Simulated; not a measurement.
A structure of (CdSe)4/(MgSe)4 wurtzite (10-10) superlattice on CdSe (MgSe held in this type, which need not be the stable form) off equilibrium:

```yaml
crystal:
  lattice:
    - [4.38321, 0.00000, 0.00000]
    - [0.00000, 7.15444, 0.00000]
    - [0.00000, 0.00000, 29.43631]
  atoms:
    - { symbol: Cd, position: [0.00000, 0.99936, 0.99903] }
    - { symbol: Se, position: [0.00000, 0.37862, 0.99951] }
    - { symbol: Cd, position: [0.50000, 0.50310, 0.04304] }
    - { symbol: Se, position: [0.50000, 0.87921, 0.04342] }
    - { symbol: Cd, position: [0.50000, 0.00204, 0.12929] }
    - { symbol: Se, position: [0.50000, 0.37784, 0.12880] }
    - { symbol: Cd, position: [0.00000, 0.50197, 0.17180] }
    - { symbol: Se, position: [0.00000, 0.87756, 0.17218] }
    - { symbol: Cd, position: [0.00000, 0.00197, 0.25806] }
    - { symbol: Se, position: [0.00000, 0.37756, 0.25768] }
    - { symbol: Cd, position: [0.50000, 0.50204, 0.30057] }
    - { symbol: Se, position: [0.50000, 0.87784, 0.30106] }
    - { symbol: Cd, position: [0.50000, 0.00310, 0.38682] }
    - { symbol: Se, position: [0.50000, 0.37921, 0.38644] }
    - { symbol: Cd, position: [0.00000, 0.49936, 0.43083] }
    - { symbol: Se, position: [0.00000, 0.87862, 0.43035] }
    - { symbol: Mg, position: [0.00000, 0.00140, 0.51305] }
    - { symbol: Se, position: [0.00000, 0.36958, 0.51732] }
    - { symbol: Mg, position: [0.50000, 0.49987, 0.55467] }
    - { symbol: Se, position: [0.50000, 0.87189, 0.55095] }
    - { symbol: Mg, position: [0.50000, 0.00001, 0.63318] }
    - { symbol: Se, position: [0.50000, 0.37245, 0.63691] }
    - { symbol: Mg, position: [0.00000, 0.50025, 0.67559] }
    - { symbol: Se, position: [0.00000, 0.87285, 0.67202] }
    - { symbol: Mg, position: [0.00000, 0.00025, 0.75428] }
    - { symbol: Se, position: [0.00000, 0.37285, 0.75785] }
    - { symbol: Mg, position: [0.50000, 0.50001, 0.79668] }
    - { symbol: Se, position: [0.50000, 0.87245, 0.79295] }
    - { symbol: Mg, position: [0.50000, 0.99987, 0.87519] }
    - { symbol: Se, position: [0.50000, 0.37189, 0.87892] }
    - { symbol: Mg, position: [0.00000, 0.50140, 0.91682] }
    - { symbol: Se, position: [0.00000, 0.86958, 0.91254] }
```

The numbers are results of PBE (plane waves to 420 eV, PAW), not measurements. Scalar-relativistic, without spin–orbit coupling. Its k-point mesh 6×4×1, Fermi–Dirac width 0.01 eV.

Q: What forces act on the atoms (eV/Å, in the order given), and what is the pressure?

A: 
| atom | Fx | Fy | Fz |
|---|---|---|---|
| Cd1 | 0.000 | 0.022 | -0.030 |
| Se2 | 0.000 | -0.029 | 0.061 |
| Cd3 | 0.000 | -0.033 | -0.039 |
| Se4 | 0.000 | -0.009 | -0.101 |
| Cd5 | 0.000 | 0.019 | 0.016 |
| Se6 | 0.000 | 0.004 | 0.018 |
| Cd7 | 0.000 | -0.005 | -0.011 |
| Se8 | 0.000 | 0.004 | -0.013 |
| Cd9 | 0.000 | -0.005 | 0.011 |
| Se10 | 0.000 | 0.004 | 0.013 |
| Cd11 | 0.000 | 0.019 | -0.016 |
| Se12 | 0.000 | 0.004 | -0.018 |
| Cd13 | 0.000 | -0.033 | 0.039 |
| Se14 | 0.000 | -0.009 | 0.101 |
| Cd15 | 0.000 | 0.022 | 0.030 |
| Se16 | 0.000 | -0.029 | -0.061 |
| Mg17 | 0.000 | -0.010 | 0.036 |
| Se18 | 0.000 | 0.032 | -0.139 |
| Mg19 | 0.000 | 0.077 | -0.055 |
| Se20 | 0.000 | -0.063 | -0.027 |
| Mg21 | 0.000 | 0.034 | 0.080 |
| Se22 | 0.000 | -0.041 | 0.060 |
| Mg23 | 0.000 | 0.041 | -0.072 |
| Se24 | 0.000 | -0.043 | -0.056 |
| Mg25 | 0.000 | 0.041 | 0.072 |
| Se26 | 0.000 | -0.043 | 0.056 |
| Mg27 | 0.000 | 0.034 | -0.080 |
| Se28 | 0.000 | -0.041 | -0.060 |
| Mg29 | 0.000 | 0.077 | 0.055 |
| Se30 | 0.000 | -0.063 | 0.027 |
| Mg31 | 0.000 | -0.010 | -0.036 |
| Se32 | 0.000 | 0.032 | 0.139 |

Pressure: -0.78 GPa.
